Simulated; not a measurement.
# C under a change: strain tensor (xx, yy, zz, yz, xz, xy) = (−1.19, +1.31, +0.45, +0.90, +0.83, −0.46) %

The parent structure is C in the graphite type structure (space group P6_3/mmc, No. 194; a = 2.458 Å, c = 6.565 Å; layered, stacked along the Cartesian z axis). Axes: x lies along a and z along c of the hexagonal cell.

Perturbation: the symmetric strain tensor [-0.0119 -0.0046 0.0083; -0.0046 0.0131 0.0089; 0.0083 0.0089 0.0045], atoms relaxed at fixed cell.

Calculations: PBEsol-D3(BJ) (PAW, no spin-orbit coupling), earlier PAW set. Γ-centred 15×15×5 mesh, Fermi–Dirac width 0.05 eV.

```tsv
quantity	base	changed	shift
space group	P6_3/mmc (No. 194)	P-1 (No. 2)	–
shortest interatomic distance	1.419 Å	1.410 Å	-0.009 Å
energy relative to the base (free energy F)	0 meV/atom	+8.5 meV/atom	+8.5 meV/atom
pressure (mean of the normal stresses, compression positive)	0.0 GPa	-0.4 GPa	-0.4 GPa
band gap on the k-mesh (the changed cell's is an artefact: the mesh misses the band crossings)	zero	0.06 eV	–
largest internal atomic displacement	–	0.033 Å	–
stress (xx, yy, zz, yz, xz, xy; compression positive) (rough)	–	(10.4, -11.6, -0.1, -0.1, 0.1, 4.0) GPa	–
```

Without a gap, meshes like the base's 15×15×5 leave anisotropic stresses uncertain by several tenths of a GPa, and small strain energies with them. Whether these cells are dynamically stable was not tested. Graphite is a semimetal, and so small a strain opens no real gap: it moves the band crossings away from K, to where the mesh has no points.
